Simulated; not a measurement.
# FeB under a change: isotropic strain −0.97 %

Base system: FeB (space group I4_1/amd, No. 141; a = 2.8977 Å, c = 14.8110 Å; ferromagnetic; a cell from a computed database, its experimental status unchecked).

Now apply this change: the cell is scaled by 0.9903 in all directions, atoms relaxed at fixed cell.

Computed with PBEsol (plane waves to 420 eV, PAW, scalar-relativistic without spin-orbit coupling). Γ-centred 14×14×14 mesh, Fermi–Dirac width 0.05 eV.

Volume per atom: 7.55 Å³ (base 7.77 Å³)
Space group: I4_1/amd (No. 141) (base I4_1/amd (No. 141))
Shortest interatomic distance: 1.778 Å (base 1.791 Å)
Energy relative to the base (free energy F): +6.6 meV/atom
Band gap: zero (base zero)
Magnetic state: ferromagnetic (base ferromagnetic)
Largest site moment: 1.28 μB (base 1.31 μB)

The magnetic state is the one reached from the starting moments; the real material's order can differ, and small cells can't hold many antiferromagnetic ones. Stability against distortions was not tested.

The program is a first-principles code.
